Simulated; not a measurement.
Base system: CaF$_{2}$ in the fluorite structure (space group Fm-3m, No. 225; a = 5.5110 Å). Axes: x, y, z lie along the cube axes.

(Cell as relaxed with PBE.)

Levels (PAW): PBE (420 eV, spin-orbit coupling left out); r2SCAN (500 eV, spin-orbit coupling left out).

Each level relaxes its own structure.

```json
[
 {"base": "volume per atom", "PBE": "13.95 Å³", "r2SCAN": "13.41 Å³"},
 {"base": "lattice parameter a", "PBE": "5.511 Å", "r2SCAN": "5.439 Å"},
 {"base": "band gap", "PBE": "7.14 eV", "r2SCAN": "8.03 eV"}
]
```

One thing is altered: tensile biaxial strain of 4.95 % in the plane normal to [001], as in epitaxy on a mismatched substrate; the out-of-plane cell vector and the atoms relax.

| quantity | PBE | r2SCAN |
|---|---|---|
| band gap | 6.38 eV | 7.23 eV |
| electron mass | 0.55 mₑ (at Γ) | 0.57 mₑ (at Γ) |
| mean in-plane stress (compression positive) | -7.3 GPa | -8.2 GPa |
| smallest direct gap | 6.57 eV | 7.42 eV |
| out-of-plane strain | -2.14 % | -2.38 % |

PBE's band gap lies 0.85 eV below r2SCAN's; PBE's in-plane stress lies 0.9 GPa above r2SCAN's; PBE's smallest direct gap lies 0.857 eV below r2SCAN's; PBE's out-of-plane strain lies 0.24 % above r2SCAN's. Neither level is exact; r2SCAN is the comparison here, not a measurement.

Effective masses come from finite differences of ±0.01 Å⁻¹. No phonon test of stability was made.
